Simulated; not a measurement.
Lu (P6_3/mmc), PBEsol, DFPT electron-phonon coupling, linearised Boltzmann equation: λ = 0.568, ħω_log = 9.0 meV.

Task: Evaluate Tc = (ω_log/1.2) exp[−1.04(1+λ)/(λ − μ*(1+0.62λ))] at μ* = 0.13 and set it beside the Eliashberg results.

Result: ω_log = 104 K and the exponent is −4.16, so Tc ≈ 1.36 K. With Allen and Dynes's correction factors the run gives 1.39 K; the anisotropic Eliashberg equations give Tc 1.38 K (μ* referred to 9.7 meV).

A metal at this level (no band gap). The phonons are harmonic. Spin-orbit coupling is left out, which matters with elements this heavy. So are spin fluctuations, which weaken the pairing, so these Tc can be far too high for the real metal. The run warned that the eigensolver left some states short of its tolerance. Halving the electron mesh (28x28x16) moves λ by 0.2 %, the anisotropic Tc by 0.3 %. Smearing 0.20 eV; phonons on a 5x5x3 q mesh, which this run doesn't test.
